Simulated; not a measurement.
## MgO: response to strain and stress

Consider MgO (space group Pm-3n, No. 223).

```
MgO
1.0
    5.59041     0.00000     0.00000
    0.00000     5.59041     0.00000
    0.00000     0.00000     5.59041
Mg O
6 6
Direct
  0.25000   0.00000   0.50000
  0.75000   0.00000   0.50000
  0.50000   0.75000   0.00000
  0.50000   0.25000   0.00000
  0.00000   0.50000   0.75000
  0.00000   0.50000   0.25000
  0.25000   0.50000   0.00000
  0.75000   0.50000   0.00000
  0.00000   0.75000   0.50000
  0.00000   0.25000   0.50000
  0.50000   0.00000   0.75000
  0.50000   0.00000   0.25000
```

Cartesian axes are those of the cell as printed.

Atoms relax in every strained cell; under biaxial strain the out-of-plane vector relaxes, under stress the whole cell.

Level of theory: PBEsol, spin-orbit coupling left out.

Candidates:
(a) 1 GPa uniaxial tension along z
(b) biaxial strain +4.54 %, plane normal [111]
(c) 8 GPa uniaxial compression along x

Notes on the quantities. energy relative to the base: free energy F.

Task: Order them by energy relative to the base, highest first.

Result: (b) biaxial strain +4.54 %, plane normal [111] (+20 meV/atom), (c) 8 GPa uniaxial compression along x (+17 meV/atom), (a) 1 GPa uniaxial tension along z (+0.3 meV/atom)

Relaxations keep the symmetry that start and load share; stability was not tested. This four-coordinated structure is a hypothetical polymorph: real MgO is rock salt, at ambient pressure and at 8 GPa alike.
